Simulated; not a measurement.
Starting geometry of a relaxation of a model of amorphous W₁₆Si₁₂N₂₄, as a machine-learned potential (CHGNet) left it. It is a model cell: composition and starting density were chosen by hand, and all elements were melted together. Formal charges leave 72 electrons over.

```xyz
52
Lattice="8.5222 0.0000 0.0000 0.0000 8.5222 0.0000 0.0000 0.0000 8.5222" Properties=species:S:1:pos:R:3 pbc="T T T"
W      6.0021     0.2367     2.0945
W      6.4618     5.5248     5.3707
W      4.9801     7.3625     8.5178
W      6.9186     0.5145     7.5486
W      7.7454     7.5525     3.8661
W      3.0852     5.4646     5.4273
W      2.0517     6.4641     0.2782
W      2.8097     0.5565     0.5945
W      8.3206     5.9533     7.4548
W      4.0555     7.0671     2.8016
W      6.0007     1.8689     4.4862
W      0.0807     0.4420     1.3203
W      2.4035     1.5608     6.4776
W      5.2794     7.9289     5.5110
W      0.6783     3.4610     6.7067
W      1.5506     7.7150     5.0243
Si     3.1696     7.6942     6.8769
Si     1.6053     7.4153     2.5297
Si     2.9797     0.8197     3.1585
Si     0.8268     8.3125     7.4739
Si     4.5569     3.1565     6.6410
Si     8.5191     3.0129     0.5391
Si     2.1392     3.5917     2.3611
Si     7.0306     5.5967     1.7626
Si     4.1525     4.8473     0.4256
Si     4.8660     2.3834     1.2059
Si     0.3237     4.7868     4.2875
Si     0.2429     1.7534     3.8043
N      7.0720     0.4627     5.4435
N      7.4425     7.3071     1.8076
N      3.2893     2.2602     2.0992
N      4.4907     1.5354     5.9897
N      4.8813     3.4435     8.3629
N      1.9944     4.5595     3.7979
N      8.4557     3.1355     4.8834
N      4.6985     6.1002     4.4812
N      6.0030     2.3362     2.5351
N      5.2842     5.7452     1.4583
N      2.8359     3.6407     6.3027
N      7.3764     5.2979     3.4278
N      1.8975     1.3065     4.4741
N      4.6302     0.3687     3.7156
N      5.7411     3.7041     5.5011
N      0.5797     2.5691     2.1741
N      7.6330     2.3702     7.6810
N      7.9087     4.7107     0.5633
N      2.5970     4.6779     1.1476
N      6.4452     6.8369     7.0833
N      1.5911     2.3676     8.2542
N      3.7447     5.8314     7.5558
N      5.1331     0.8849     0.2819
N      0.0159     6.1972     5.3852
```

The numbers are results of PBE, scalar-relativistic without spin-orbit coupling (plane waves to 420 eV, PAW), not measurements. Sampling: one k-point at (1/4, 1/4, 1/4); Fermi-Dirac width 0.1 eV; no spin polarisation. The cell may change its volume, not its shape.

Cut-offs for bonds: W-W 3.04 Å, W-Si 2.74 Å, W-N 2.68 Å, Si-Si 2.60 Å, Si-N 2.02 Å, N-N 1.70 Å. Two cations that share two anions don't count as bonded, nor two that share one unless they lie closer than W-W 2.95 Å, W-Si 2.66 Å, Si-Si 2.38 Å.

Question: What does the relaxation do?

Answer: The energy falls by 157 meV/atom in 34 steps, and the largest force component goes from 2.02 to 0.021 eV/Å. Self-consistency was reached. The volume changes by +1.5 %, to 628.5 Å³ (the energy change holds a step of up to some meV/atom where a fresh plane-wave basis is taken at the new cell). Stress components of up to 2.9 GPa stay. Mean coordination at one set of cut-offs (metal atoms count anions alone where O, N, F or Cl are present): W 3.62 to 3.50, Si 4.92 to 4.17, N 3.83 to 3.79.

Question: How do the atoms move (Å, apart from the cell's own change and a common shift)?

Answer: 
| atom | dx | dy | dz |
|---|---|---|---|
| N52 | 0.22 | -1.30 | 0.61 |
| Si22 | -0.93 | 0.02 | 0.71 |
| W15 | -0.81 | -0.48 | 0.00 |
| W6 | -0.14 | 0.02 | -0.70 |
| N32 | 0.66 | -0.03 | 0.23 |
| N39 | 0.49 | 0.06 | -0.45 |
| N45 | -0.28 | -0.06 | 0.56 |
| W8 | -0.10 | 0.35 | -0.48 |
| N35 | -0.24 | -0.42 | -0.35 |
| W13 | -0.05 | 0.45 | -0.27 |
| W9 | -0.07 | -0.33 | 0.38 |
| N49 | -0.19 | -0.01 | -0.46 |
| N43 | 0.45 | 0.02 | 0.19 |
| N46 | -0.21 | 0.01 | 0.42 |
| N48 | 0.25 | -0.06 | 0.40 |
| N37 | 0.21 | 0.30 | -0.28 |
| Si28 | 0.20 | -0.28 | -0.29 |
| W12 | 0.23 | -0.30 | -0.18 |
| N42 | 0.11 | 0.37 | -0.13 |
| Si27 | -0.13 | -0.38 | 0.04 |
| Si24 | -0.20 | 0.13 | 0.30 |
| Si20 | -0.17 | -0.05 | -0.34 |
| W2 | 0.16 | 0.19 | 0.27 |
| N34 | -0.24 | -0.15 | -0.24 |
| Si23 | -0.17 | -0.03 | -0.32 |
| N41 | 0.18 | 0.13 | -0.29 |
| N50 | -0.08 | 0.30 | 0.19 |
| W16 | 0.27 | 0.23 | -0.07 |
| W11 | 0.32 | 0.03 | 0.11 |
| W14 | -0.15 | 0.14 | -0.25 |
| N40 | 0.09 | 0.16 | 0.27 |
| N47 | -0.19 | 0.04 | -0.25 |
| Si18 | 0.16 | -0.24 | 0.13 |
| N36 | 0.12 | -0.05 | 0.28 |
| Si19 | 0.14 | 0.13 | -0.24 |
| W1 | 0.25 | 0.14 | 0.02 |
| N31 | 0.00 | 0.09 | -0.27 |
| W7 | -0.15 | 0.22 | 0.03 |
| W5 | 0.14 | 0.05 | 0.21 |
| Si21 | 0.24 | 0.04 | -0.04 |
| N30 | 0.01 | 0.04 | 0.22 |
| W10 | 0.12 | 0.10 | 0.15 |
| W3 | 0.02 | 0.15 | 0.15 |
| N29 | 0.00 | -0.20 | 0.06 |
| N38 | -0.17 | 0.04 | 0.12 |
| W4 | -0.18 | 0.06 | -0.02 |
| N51 | -0.09 | 0.05 | 0.16 |
| Si25 | -0.14 | 0.12 | -0.02 |
| N33 | -0.05 | 0.16 | -0.04 |
| N44 | -0.04 | -0.05 | -0.16 |
| Si26 | 0.03 | 0.13 | -0.09 |
| Si17 | 0.08 | -0.04 | 0.02 |
